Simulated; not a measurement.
Stackings of InSb, each relaxed in full; most need not occur in nature. Hexagonality is the share of layers with hexagonal neighbours. Left out are stackings that lost their coordination; one stacking stands for each hexagonality.

Methods: PBE (plane waves to 420 eV, PAW); HSE06 (plane waves to 420 eV, PAW). Geometries and values that name no level are of the first. Spin–orbit coupling is left out; with elements this heavy it can move edges by tenths of an eV. HSE06 ran on meshes of its own (6×6×3, 6×6×6); its edges and gaps are taken over the mesh and over extra points off it, mostly where PBE has its edges.

```csv
"polytype (h, c layers)",hexagonality (%),energy over the cubic stacking (meV/atom)
3C (c),0,0.0
8H (hccchccc),25.00,2.8
7H (hcccchc),28.60,3.1
6H (hcchcc),33.30,3.7
5H (hccch),40.00,4.4
12R (hcch),50.00,5.4
7H (hccchhh),57.10,6.2
9R (hch),66.70,withheld
15R (hchhh),80.00,8.6
2H (hh),100.0,10.8
```

Fit y = a + b x to the rows shown by least squares, with x the second column and y the third, and predict the withheld row.

The fit gives a = 0.06 and b = 0.107. At x = 66.70 it predicts 7.2; the run gives 7.2, a miss of 0.0.
